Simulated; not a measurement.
Pt on the 1x1 (111) surface of fcc Al, one in a 2x2 cell, energies for each (28.3 Å²). Energies are against an atom of fcc Pt, without zero-point or thermal terms; each row is named by its start.

These are PBE (plane waves to 420 eV, PAW) values and carry that method's errors.

Model: 17-atom slab, 7.0 Å thick at the start under the adsorbate (thin: gaps and levels are the slab's own), 6x6x1 mesh, Fermi-Dirac 0.1 eV, dipole correction, 8 atoms held, the rest relaxed; each run with such symmetry as its start has; spin-polarised, no spin-orbit, no U, no dispersion correction.

A negative adsorption energy means that the adsorbate is more stable on the surface than in its reference. Heights count from the host atoms within 0.3 Å of the top one.

| starting site | E_ads (eV) | height (Å) | nearest host atom (Å) | bonded to | Δ work function (eV) | lateral drift (Å) | moment (μB) |
|---|---|---|---|---|---|---|---|
| top Al (Pt pushed the Al beneath it down into the slab) | 0.27 | 0.49 | Al 2.28 | 7 Al | 0.38 | 0.0 | 0.0 |
| hollow Al-Al-Al over Al at depth 2.3 Å | -0.50 | 1.64 | Al 2.38 | 3 Al | 0.25 | 0.0 | 0.0 |
| hollow Al-Al-Al over Al at depth 4.6 Å | -0.57 | 1.66 | Al 2.38 | 3 Al | 0.20 | 0.0 | 0.0 |
| bridge Al-Al (span 2.9 Å) | -0.48 | 1.23 | Al 2.34 | 4 Al | 0.34 | 0.0 | 0.0 |
